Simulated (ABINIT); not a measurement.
A self-consistent single point of CaMg2Bi2 (P-3m1, 5 atoms in the cell) with ABINIT.

Level of theory: PBEsol, PAW (JTH v2.0 PBE PAW, files made for PBE) (plane waves; ABINIT).

```yaml
crystal:
  lattice:
    - [4.75638, 0.00000, 0.00000]
    - [-2.37819, 4.11914, 0.00000]
    - [0.00000, 0.00000, 7.72088]
  atoms:
    - { symbol: Ca, position: [0.00000, 0.00000, 0.00000] }
    - { symbol: Mg, position: [0.66667, 0.33333, 0.37234] }
    - { symbol: Mg, position: [0.33333, 0.66667, 0.62766] }
    - { symbol: Bi, position: [0.33333, 0.66667, 0.24182] }
    - { symbol: Bi, position: [0.66667, 0.33333, 0.75818] }
```

Reference input (self-consistent single point, DFT, PBEsol, plane waves, PAW (JTH v2.0 PBE PAW, files made for PBE)): pseudos = [Ca.GGA_PBE-JTH.xml, Mg.GGA_PBE-JTH.xml, Bi.GGA_PBE-JTH.xml]; ecut = 20 Ha; pawecutdg = 40 Ha; ixc = -116133; occopt = 7; tsmear = 0.05 eV; ngkpt = 6 6 3; nshiftk = 1; shiftk = 0 0 0; potentials = JTH v2.0 PBE PAW; nband = 39; kptopt = 1. This run's input differs from it in these lines:

```diff
@@ -25,3 +25,3 @@
 kptopt 1
-ngkpt 6 6 3
+ngkpt 3 3 2
 nshiftk 1
```

Output (repeated stretches shortened):

```
--- !BeginCycle
solver: {iscf: 17, nstep: 80, nline: 4, wfoptalg: 10, }
tolerances: {tolvrs: 1.00E-10, }
...

     iter   Etot(hartree)      deltaE(h)  residm     nres2
 ETOT  1  -304.28736383020    -3.043E+02 2.281E+00 8.644E+00
 ETOT  2  -308.37337955353    -4.086E+00 8.882E-02 7.981E+00
 ETOT  3  -308.35777122013     1.561E-02 3.488E-02 2.773E+00
 ETOT  4  -308.34574890886     1.202E-02 5.849E-03 7.410E-02
 ETOT  5  -308.34571784535     3.106E-05 4.306E-03 2.305E-02
   [... 7 lines left out ...]
 ETOT 13  -308.34579827744    -4.931E-10 2.559E-03 5.900E-09
 ETOT 14  -308.34579827748    -4.087E-11 2.558E-03 1.436E-09
 ETOT 15  -308.34579827749    -1.819E-12 1.085E-03 2.476E-10
 ETOT 16  -308.34579827748     4.604E-12 6.659E-04 2.591E-11
 At SCF step   16       nres2   =  2.59E-11 < tolvrs=  1.00E-10 =>converged.

 Cartesian components of stress tensor (hartree/bohr^3)
  sigma(1 1)=  1.58603128E-05  sigma(3 2)=  0.00000000E+00
  sigma(2 2)=  1.58603133E-05  sigma(3 1)=  0.00000000E+00
  sigma(3 3)=  5.89051616E-05  sigma(2 1)=  1.72320129E-13

 ----iterations are completed or convergence reached----

 reduced coordinates (array xred) for    5 atoms
       0.000000000000      0.000000000000      0.000000000000
       0.666666666667      0.333333333333      0.372340000556
       0.333333333333      0.666666666667      0.627659999444
       0.333333333333      0.666666666667      0.241820001128
       0.666666666667      0.333333333333      0.758179998872
 cartesian forces (eV/Angstrom) at end:
    1     -0.00000000000000     0.00000000000000     0.00000000000000
   [... lines left out ...]
 Fermi (or HOMO) energy (eV) =   5.23613   Average Vxc (eV)=  -8.50015
   [... lines left out ...]
'-kT*entropy'       : -2.33847235110112E-12
total_energy        : -3.08345802742037E+02
total_energy_eV     : -8.39051600003342E+03
...

-Cartesian components of stress tensor (GPa)         [Pressure= -8.8877E-01 GPa]
- sigma(1 1)=  4.66626435E-01  sigma(3 2)=  0.00000000E+00
- sigma(2 2)=  4.66626448E-01  sigma(3 1)=  0.00000000E+00
- sigma(3 3)=  1.73304939E+00  sigma(2 1)=  5.06983238E-09

 Calculation completed.
```

The run converged in 16 iterations, but its 3 × 3 × 2 k-mesh is too coarse for converged energies, forces and stresses: the total energy is -8390.516 eV here and -8390.844 eV on the reference 6 × 6 × 3 mesh, and the largest force 0.166 eV/Å against 0.115 eV/Å.

The starting cell comes from a database of computed structures (which also holds hypothetical and non-ambient phases and stackings), without a prior relaxation at this level. Its lattice was rescaled by a random factor within 2.5 % of one. The potentials were made for another functional than the one used.

These are the values that this program gave, and no reference: the one-centre exchange-correlation terms come from a truncated expansion.

Cost on one core of a shared machine: roughly 40 s.
